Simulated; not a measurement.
Base system: PtS2 in the CdI2 type structure (space group P-3m1, No. 164; a = 3.552 Å, c = 5.128 Å; layered, stacked along the Cartesian z axis).

The other end (x = 1) is PtP₂ (space group P-3m1, No. 164; a hypothetical phase, not in the database extracts checked; its layers have closed up, with P–P contacts of 2.48 Å between them): 14.90 Å³/atom, gap zero; this end may not be an ambient phase.

Computed with r2SCAN+rVV10 (PAW, without spin-orbit coupling).

P replaces a fraction x of S; each row is one arrangement (x, atoms in the cell, starting space group or random), fully relaxed.

One change was made to it. Results:

```csv
quantity,base,after
mixing energy (to 0.01 eV only: unlike meshes or grids) (against an end that may be hypothetical),–,-0.01 eV/atom
band gap,0.80 eV,zero
volume per atom,18.68 Å³,17.36 Å³
```

Q: Name the change that was made.
A. x(P) = 0.5, 6 atoms, P2_1/m
B. x(P) = 0.25, 6 atoms, Pm
C. x(P) = 0.25, 6 atoms, P3m1
D. x(P) = 0.5, 6 atoms, P-3m1

A: B, x(P) = 0.25, 6 atoms, Pm. For comparison, the mixing energy in the other runs: x(P) = 0.5, 6 atoms, P-3m1 gives +0.08 eV/atom; x(P) = 0.5, 6 atoms, P2_1/m gives -0.06 eV/atom; x(P) = 0.25, 6 atoms, P3m1 gives +0.04 eV/atom.

These are small ordered cells, not random alloys; other orderings at the same x differ. With Pt present, leaving out spin-orbit coupling can change the band edges. Whether these cells are dynamically stable was not tested. All final runs are without spin polarisation. An odd electron count without spin: Pt2PS3. Under x(P) = 0.5, 6 atoms, P2_1/m the cell changed shape so far that it is another structure. The Pm cell also sheared as it relaxed, its layers sliding over one another.
